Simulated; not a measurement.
Partial pair distribution functions of a relaxed model of amorphous silicon oxynitride (Si24O36N8), broadened by 0.06 Å; density 2.39 g/cm³. Calculation: PBE, scalar-relativistic without spin-orbit coupling (plane waves to 420 eV, PAW).

A CHGNet melt-quench gave the starting glass, which DFT then relaxed. O and N atoms were pushed apart under 1.9 Å during the dynamics, to hinder bonds among them. The hot cell started wider than the set density and was brought back towards it in steps. It is the lowest in DFT energy of 2 quenches. It is a model cell: composition and starting density were chosen by hand, and all elements were melted together. No dispersion term was used. A short ab initio anneal came between quench and relaxation. Its density started from a set value of 2.36 and ended at 2.39 g/cm³. The quench (nominally 600 K/ps over its main leg) was far faster than any real one, so the model tends to hold more defects than a real film. A cell of this size samples the disorder only roughly. The volume was free in the relaxation, at fixed shape. Stress components on the final sampling reach 2.8 GPa.

| r (Å) | g Si-O | g Si-N | g Si-Si | g O-O |
|---|---|---|---|---|
| 1.40 | 0.01 | 0.00 | 0.00 | 0.00 |
| 1.50 | 1.18 | 0.34 | 0.00 | 0.00 |
| 1.60 | 10.55 | 3.91 | 0.00 | 0.00 |
| 1.70 | 9.28 | 13.24 | 0.00 | 0.00 |
| 1.80 | 1.82 | 8.77 | 0.00 | 0.00 |
| 1.90 | 0.64 | 1.34 | 0.00 | 0.00 |
| 2.00 | 0.18 | 0.05 | 0.00 | 0.00 |
| 2.10 | 0.01 | 0.00 | 0.00 | 0.00 |
| 2.20 | 0.00 | 0.00 | 0.00 | 0.01 |
| 2.30 | 0.00 | 0.01 | 0.00 | 0.13 |
| 2.40 | 0.00 | 0.36 | 0.01 | 0.31 |
| 2.50 | 0.00 | 0.86 | 0.25 | 1.64 |
| 2.60 | 0.04 | 0.55 | 0.85 | 4.10 |
| 2.70 | 0.07 | 0.50 | 1.12 | 4.55 |
| 2.80 | 0.05 | 0.40 | 1.91 | 2.68 |
| 2.90 | 0.18 | 0.97 | 2.67 | 1.04 |
| 3.00 | 0.21 | 0.86 | 3.72 | 0.67 |
| 3.10 | 0.46 | 0.42 | 2.33 | 0.48 |
| 3.20 | 1.01 | 0.62 | 2.18 | 0.27 |
| 3.30 | 1.18 | 0.68 | 1.20 | 0.40 |
| 3.40 | 1.04 | 0.70 | 0.37 | 0.56 |
| 3.50 | 0.65 | 0.68 | 0.07 | 0.75 |
| 3.60 | 0.85 | 0.88 | 0.09 | 0.78 |
| 3.70 | 1.28 | 0.93 | 0.20 | 0.89 |
| 3.80 | 1.42 | 0.97 | 0.31 | 0.65 |
| 3.90 | 1.35 | 1.73 | 0.57 | 0.71 |
| 4.00 | 1.53 | 1.49 | 0.60 | 0.76 |
| 4.10 | 1.63 | 0.91 | 0.45 | 0.66 |
| 4.20 | 1.67 | 0.85 | 0.81 | 0.86 |
| 4.30 | 1.79 | 1.55 | 0.88 | 0.67 |
| 4.40 | 1.39 | 1.61 | 0.75 | 0.73 |
| 4.50 | 0.77 | 0.36 | 0.57 | 0.99 |
| 4.60 | 0.68 | 0.73 | 0.89 | 1.10 |
| 4.70 | 0.75 | 1.09 | 0.62 | 1.25 |
| 4.80 | 0.75 | 0.93 | 0.80 | 1.11 |
| 4.90 | 0.72 | 0.79 | 1.31 | 1.13 |

Within 2.10 Å each Si has 3.12 O neighbours on average.
